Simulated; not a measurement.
The reference is NaNbO3 in the cubic perovskite structure (space group Pm-3m, No. 221; a = 3.948 Å; a model cell). Axes: x, y, z lie along the cube axes.

The values are results of r2SCAN, scalar-relativistic without spin-orbit coupling, not measurements.

One thing is altered: a pure shear with ε_xz = ε_zx = 0.0069, atoms relaxed at fixed cell.

### Question
Predict the stress tensor and what it implies for the stiffness.

### Answer
Stress of the strained cell less that of the base (GPa, compression positive):
```
   0.00    0.00   -1.10
   0.00    0.01    0.00
  -1.10    0.00    0.00
```

Then −Δσ/γ with γ = 2ε = 0.0138 gives relaxed-ion elastic constants: C55 ≈ 80 GPa.

Stability against distortions was not tested. Many cubic perovskites are stable only at high temperature; tilts and polar distortions were not tested.
